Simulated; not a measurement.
Results of PBE-D4 (PAW) for wurtzite ZnTe (metastable phase).

Numerical settings: plane-wave cutoff 520 eV, 12×12×6 k mesh (along the axes of the cell as run), Fermi–Dirac smearing 0.01 eV, scalar-relativistic PAW data made under PBE.

Energies at three volumes about the minimum:

```
V (Å³/atom)  E − E_lowest (meV/atom)
-----------  -----------------------
27.630                          1.79
28.194                          0.00
28.758                          1.66
```

Problem. Fit a parabola by hand: where is the minimum, and what is the bulk modulus?

Solution. Slopes: (0.00 − 1.79)/(28.194 − 27.630) = -3.174 and (1.66 − 0.00)/(28.758 − 28.194) = 2.943 meV/Å³. Curvature E″ = 2 × (2.943 − (-3.174))/(28.758 − 27.630) = 10.846 meV/Å⁶. From the middle of the first interval, the slope vanishes at V0 = 27.9120 − (-3.174)/10.846 = 28.205 Å³/atom. B = V0 E″ = 28.205 × 10.846 meV/Å³ × 0.1602 GPa per meV/Å³ = 49.0 GPa. The full Birch–Murnaghan fit to all volumes gives V0 = 28.194 Å³/atom and B0 = 49.0 GPa.

Shape and atoms are relaxed at each volume.

Note: the bulk modulus comes from volumes at which shape and atoms were relaxed.
